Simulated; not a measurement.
Functionals compared on the clean (0001) surface of hcp Sc in a 2x2 cell, in the program (plane waves, PAW). The structure was relaxed with PBE; the other rows are single points on it. Cutoff 420 eV (500 eV for r2SCAN).

Model: 16-atom slab, 7.6 Å thick at the start (thin: gaps and levels are the slab's own), 5x5x1 mesh, Fermi-Dirac 0.1 eV, dipole correction, 8 atoms held, the rest relaxed; start symmetry kept, larger cells not searched; no spin, no spin-orbit, no U. These notes are the PBE run's.

```tsv
functional	work function of the top face (eV)	rough cost of the single point
PBE	3.58	–
RPBE	3.49	about 80 core-seconds (a rough figure)
r2SCAN	…	very roughly 2.2 core-minutes
```

Task: Some entries are withheld; supply them.

Result: 
- r2SCAN, work function of the top face (eV): 3.65

The program is a first-principles code.
